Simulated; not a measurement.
N on an anion site across 4 hosts. Level of theory: PBE, PAW (plane waves to 420 eV). Charged cells are image-corrected; levels hold to tenths of an eV, spin–orbit coupling is left out, only levels at least 0.1 eV inside the gap count (those within 0.2 eV of an edge may still be shallow), and each defect is the lowest state found from one start.

| host | site at the start | sites, k-points | gap (eV) | localised charge states | levels above the VBM (eV) |
|---|---|---|---|---|---|
| metastable 2H silicon carbide | the C site | 96, 2×2×2 shifted | 2.31 | +1 | none; +1 throughout |
| 3C silicon carbide | the C site | 64, 2×2×2 shifted | 1.37 | +1 | none; +1 throughout |
| monoclinic HfO2 | the O(2,4-fold) site | 96, 2×2×2 shifted | 4.04 | +1, 0, −1 | (+1/0) 0.35; (0/−1) 0.45 |
| alpha quartz | the O site | 72, 2×2×2 Γ-centred | 5.68 | +1, 0, −1 | (+1/0) 0.31; (0/−1) 2.36 |

The lowest level as a share of the gap: alpha quartz: 0.31 / 5.68 = 0.05; monoclinic HfO2: 0.35 / 4.04 = 0.09. No level in metastable 2H silicon carbide, 3C silicon carbide.
